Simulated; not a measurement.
Worked example: self-consistent single point of a (110) slab of CsO2 (cut from a parent of space group no. 139; 12 atoms in the cell) in the unnamed code.

Method: PBEsol, default PAW files made with PBE (plane waves; the unnamed code).

```
CELL_PARAMETERS angstrom
      4.77701     0.00000     0.00000
     -4.01346     4.71560     0.00000
      0.00000     0.00000    23.28838
ATOMIC_POSITIONS crystal
  Cs 0.00000 0.50000 0.30058
  Cs 0.00000 0.00000 0.43352
  Cs 0.00000 0.50000 0.56647
  Cs 0.00000 0.00000 0.69942
  O  0.81532 0.90766 0.30058
  O  0.18468 0.09234 0.30058
  O  0.81532 0.40766 0.43352
  O  0.18468 0.59234 0.43352
  O  0.81532 0.90766 0.56647
  O  0.18468 0.09234 0.56647
  O  0.81532 0.40766 0.69942
  O  0.18468 0.59234 0.69942
```

Reference input (self-consistent single point, DFT, PBEsol, plane waves, default PAW files made with PBE): basis.ecutwfc = 30.9 Ry; kpoints.mp_grid.grid = 4 4 1; hamiltonian.xc = pbesol; hamiltonian.pseudopotentials = {kind: paw} (the program's default PAW files); scf.occupations.method = fermi_dirac; scf.occupations.width = 0.0073 Ry. This run's input differs from it in these lines:

Unnamed-code input:
```diff
@@ -20,3 +20,3 @@
 basis:
-  ecutwfc: 30.9 Ry
+  ecutwfc: 26.1 Ry
 kpoints:
```

Output, abridged:

```
SCF iter   1: F=—  HF=-26819.154600 eV  |F-HF|=—  |Δ(HF+E_count)|=         —  Δρ=1.46e-2  dr2=2.53e0  ethr=1.77e-3  ⟨swp⟩=9.4  Hψ=1960  notcnv=0  defer=10
all-band conjugate gradients solve this SCF's bands
preconditioner: auto → LDOS
SCF iter   2: F=—  HF=-26819.014249 eV  |F-HF|=—  |Δ(HF+E_count)|=   1.40e-1  Δρ=3.41e-3  dr2=3.25e-2  ethr=1.77e-3  ⟨swp⟩=3.1  Hψ=523  notcnv=0  defer=17
   [... lines left out ...]
SCF iter   6: F=—  HF=-26819.063077 eV  |F-HF|=—  |Δ(HF+E_count)|=   3.58e-4  Δρ=1.09e-4  dr2=1.52e-4  ethr=4.28e-7  ⟨swp⟩=2.6  Hψ=606  notcnv=0  defer=19
SCF iter   7: F=—  HF=-26819.063197 eV  |F-HF|=—  |Δ(HF+E_count)|=   1.20e-4  Δρ=2.13e-5  dr2=2.16e-6  ethr=1.81e-7  ⟨swp⟩=1.3  Hψ=376  notcnv=0  defer=16
SCF iter   8: F=—  HF=-26819.062944 eV  |F-HF|=—  |Δ(HF+E_count)|=   2.53e-4  Δρ=8.80e-6  dr2=3.02e-7  ethr=2.57e-9  ⟨swp⟩=2.0  Hψ=678  notcnv=0  defer=16
SCF iter   9: F=-26819.062946 eV  HF=-26819.062946 eV  |F-HF|=8.43e-8  |Δ(HF+E_count)|=   1.78e-6  Δρ=5.06e-6  dr2=5.61e-8  ethr=1.19e-10  ⟨swp⟩=18.1  Hψ=2074  notcnv=0
SCF 1 converged in 9 iterations: F = -26819.062946 eV  dr2 = 5.61e-8
Free energy (F): -26819.062946 eV
Internal energy: -26818.365522 eV  (E = F + TS)
E sigma→0 (E₀):  -26818.714234 eV
Entropy (-TS):   -0.697423 eV (-58.119 meV/atom)
Fermi energy:    0.579422 eV
--- Forces (eV/Å), atoms counted from 1 ---
  atom   1  Cs     0.00000000     0.00000000     0.12220325
  atom   2  Cs     0.00000000     0.00000000     0.03197576
  atom   3  Cs     0.00000000     0.00000000    -0.03197576
  atom   4  Cs     0.00000000     0.00000000    -0.12220325
  atom   5  O      0.49003100     0.41706739     0.02925582
  atom   6  O     -0.49003100    -0.41706739     0.02925582
  atom   7  O      0.30120309     0.25635519    -0.05475428
  atom   8  O     -0.30120309    -0.25635519    -0.05475428
   [... lines left out ...]
  atom  12  O     -0.49003100    -0.41706739    -0.02925582
--- Stress (GPa, compression-positive) ---
       -1.152931      -0.379366       0.000000
       -0.379366      -1.030077       0.000000
        0.000000       0.000000      -0.454035
  P = ⅓ Tr σ = -0.8790 GPa (-8.790 kbar)
  The stress holds the Pulay correction. Without it, at fixed plane waves, as pw.x and ABINIT print it: P = -2.5199 GPa
```

The run converged in 9 iterations. Against the reference run the free energy goes up by 51.0 meV/atom and the largest force goes from 0.695 to 0.644 eV/Å.

The starting cell comes from a database of computed structures (which also holds hypothetical and non-ambient phases and stackings), without a prior relaxation at this level. The slab is cut from that crystal, and its faces are unrelaxed. Its lattice was rescaled by up to half a per cent. Spin polarisation is off, though each superoxide ion (O2⁻) carries an unpaired electron, in the bulk as well as at the faces. The slab shows no gap in this non-magnetic state, whereas real CsO2 is a magnetic insulator. The cutoff lies below the one recommended for these files.
